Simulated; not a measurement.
A computed series for Hf: response to strain

The reference is Hf in the hcp (Mg type) structure (space group P6_3/mmc, No. 194; a = 3.158 Å, c = 5.004 Å; relaxed with 0.1 eV smearing). Axes: x lies along a and z along c of the hexagonal cell.

Strains are applied to the cell and any free atomic positions relax; under biaxial strain the out-of-plane vector relaxes too.

Level of theory: DFT with PBEsol, PAW potentials and a 420 eV plane-wave cutoff, without spin-orbit coupling.

Candidates:
(a) biaxial strain −3.00 %, plane normal [001], relaxed out of plane
(b) biaxial strain −1.00 %, plane normal [001], relaxed out of plane
(c) biaxial strain +0.50 %, plane normal [001], relaxed out of plane
(d) biaxial strain +3.00 %, plane normal [001], relaxed out of plane
(e) biaxial strain −1.50 %, plane normal [001], relaxed out of plane

Problem. Order them by out-of-plane strain, lowest first.

Solution. (d) biaxial strain +3.00 %, plane normal [001], relaxed out of plane (-2.03 %), (c) biaxial strain +0.50 %, plane normal [001], relaxed out of plane (-0.35 %), (b) biaxial strain −1.00 %, plane normal [001], relaxed out of plane (+0.73 %), (e) biaxial strain −1.50 %, plane normal [001], relaxed out of plane (+1.10 %), (a) biaxial strain −3.00 %, plane normal [001], relaxed out of plane (+2.31 %)

Stability against distortions was not tested. The final runs are not spin-polarised.
